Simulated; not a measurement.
Electronic density of states of amorphous Si$_{30}$N$_{40}$, density 3.03 g/cm³, on a 2×2×2 Γ-centred mesh with a Gaussian width of 0.1 eV; energies count from the Fermi level, whose place inside the gap is arbitrary. Cell and mesh are small, so fine structure isn't converged. The numbers are results of PBE, scalar-relativistic without spin-orbit coupling (plane waves to 420 eV, PAW), not measurements. Sampling: a 2×2×2 Γ-centred mesh; Fermi-Dirac width 0.02 eV; no spin polarisation. At PBE the levels at the filled edge of the gap are localised (band-tail or defect states).

The cell was made by melting and quenching with the CHGNet potential and then relaxed with DFT. N atoms were pushed apart under 1.9 Å during the dynamics, to hinder bonds among them. The hot cell started wider than the set density and was brought back towards it in steps. It is the lowest in DFT energy of 2 quenches. It is a model cell: composition and starting density were chosen by hand, and all elements were melted together. No dispersion term was used. A short ab initio anneal came between quench and relaxation. Its density started from a set value of 3.07 and ended at 3.03 g/cm³. The quench (nominally 91 K/ps over its main leg) was far faster than any real one, so the model tends to hold more defects than a real film. One small periodic cell is one sample of the glass; other quenches scatter about these values. Volume and shape were free in the relaxation. On a 2×2×2 Γ-centred mesh force components of up to 0.13 eV/Å stay, since the relaxation ran on the zone centre alone.

| E - EF (eV) | states/(eV atom) |
|---|---|
| -12.00 | 0.00 |
| -11.90 | 0.00 |
| -11.80 | 0.00 |
| -11.70 | 0.00 |
| -11.60 | 0.00 |
| -11.50 | 0.00 |
| -11.40 | 0.00 |
| -11.30 | 0.01 |
| -11.20 | 0.06 |
| -11.10 | 0.11 |
| -11.00 | 0.11 |
| -10.90 | 0.17 |
| -10.80 | 0.22 |
| -10.70 | 0.24 |
| -10.60 | 0.25 |
| -10.50 | 0.26 |
| -10.40 | 0.25 |
| -10.30 | 0.24 |
| -10.20 | 0.27 |
| -10.10 | 0.30 |
| -10.00 | 0.27 |
| -9.90 | 0.25 |
| -9.80 | 0.26 |
| -9.70 | 0.25 |
| -9.60 | 0.23 |
| -9.50 | 0.22 |
| -9.40 | 0.23 |
| -9.30 | 0.25 |
| -9.20 | 0.32 |
| -9.10 | 0.29 |
| -9.00 | 0.24 |
| -8.90 | 0.18 |
| -8.80 | 0.19 |
| -8.70 | 0.25 |
| -8.60 | 0.26 |
| -8.50 | 0.29 |
| -8.40 | 0.31 |
| -8.30 | 0.26 |
| -8.20 | 0.26 |
| -8.10 | 0.31 |
| -8.00 | 0.33 |
| -7.90 | 0.35 |
| -7.80 | 0.32 |
| -7.70 | 0.34 |
| -7.60 | 0.38 |
| -7.50 | 0.38 |
| -7.40 | 0.39 |
| -7.30 | 0.40 |
| -7.20 | 0.40 |
| -7.10 | 0.40 |
| -7.00 | 0.42 |
| -6.90 | 0.39 |
| -6.80 | 0.38 |
| -6.70 | 0.42 |
| -6.60 | 0.42 |
| -6.50 | 0.41 |
| -6.40 | 0.39 |
| -6.30 | 0.42 |
| -6.20 | 0.44 |
| -6.10 | 0.47 |
| -6.00 | 0.48 |
| -5.90 | 0.46 |
| -5.80 | 0.48 |
| -5.70 | 0.50 |
| -5.60 | 0.53 |
| -5.50 | 0.56 |
| -5.40 | 0.52 |
| -5.30 | 0.47 |
| -5.20 | 0.46 |
| -5.10 | 0.45 |
| -5.00 | 0.45 |
| -4.90 | 0.46 |
| -4.80 | 0.46 |
| -4.70 | 0.44 |
| -4.60 | 0.43 |
| -4.50 | 0.37 |
| -4.40 | 0.34 |
| -4.30 | 0.35 |
| -4.20 | 0.32 |
| -4.10 | 0.30 |
| -4.00 | 0.36 |
| -3.90 | 0.41 |
| -3.80 | 0.40 |
| -3.70 | 0.35 |
| -3.60 | 0.37 |
| -3.50 | 0.42 |
| -3.40 | 0.43 |
| -3.30 | 0.44 |
| -3.20 | 0.45 |
| -3.10 | 0.48 |
| -3.00 | 0.44 |
| -2.90 | 0.40 |
| -2.80 | 0.41 |
| -2.70 | 0.44 |
| -2.60 | 0.43 |
| -2.50 | 0.42 |
| -2.40 | 0.47 |
| -2.30 | 0.43 |
| -2.20 | 0.44 |
| -2.10 | 0.42 |
| -2.00 | 0.34 |
| -1.90 | 0.26 |
| -1.80 | 0.19 |
| -1.70 | 0.22 |
| -1.60 | 0.28 |
| -1.50 | 0.22 |
| -1.40 | 0.07 |
| -1.30 | 0.01 |
| -1.20 | 0.00 |
| -1.10 | 0.00 |
| -1.00 | 0.00 |
| -0.90 | 0.00 |
| -0.80 | 0.00 |
| -0.70 | 0.00 |
| -0.60 | 0.00 |
| -0.50 | 0.00 |
| -0.40 | 0.00 |
| -0.30 | 0.00 |
| -0.20 | 0.00 |
| -0.10 | 0.00 |
| 0.00 | 0.00 |
| 0.10 | 0.00 |
| 0.20 | 0.00 |
| 0.30 | 0.00 |
| 0.40 | 0.00 |
| 0.50 | 0.00 |
| 0.60 | 0.00 |
| 0.70 | 0.00 |
| 0.80 | 0.00 |
| 0.90 | 0.00 |
| 1.00 | 0.00 |
| 1.10 | 0.00 |
| 1.20 | 0.00 |
| 1.30 | 0.00 |
| 1.40 | 0.02 |
| 1.50 | 0.02 |
| 1.60 | 0.03 |
| 1.70 | 0.12 |
| 1.80 | 0.21 |
| 1.90 | 0.16 |
| 2.00 | 0.12 |
| 2.10 | 0.11 |
| 2.20 | 0.10 |
| 2.30 | 0.15 |
| 2.40 | 0.21 |
| 2.50 | 0.24 |
| 2.60 | 0.23 |
| 2.70 | 0.18 |
| 2.80 | 0.21 |
| 2.90 | 0.30 |
| 3.00 | 0.32 |
| 3.10 | 0.31 |
| 3.20 | 0.25 |
| 3.30 | 0.26 |
| 3.40 | 0.29 |
| 3.50 | 0.32 |
| 3.60 | 0.39 |
| 3.70 | 0.36 |
| 3.80 | 0.31 |
| 3.90 | 0.29 |
| 4.00 | 0.30 |
| 4.10 | 0.38 |
| 4.20 | 0.39 |
| 4.30 | 0.36 |

The level gap on this mesh is 2.91 eV; the broadening fills part of it in the curve.
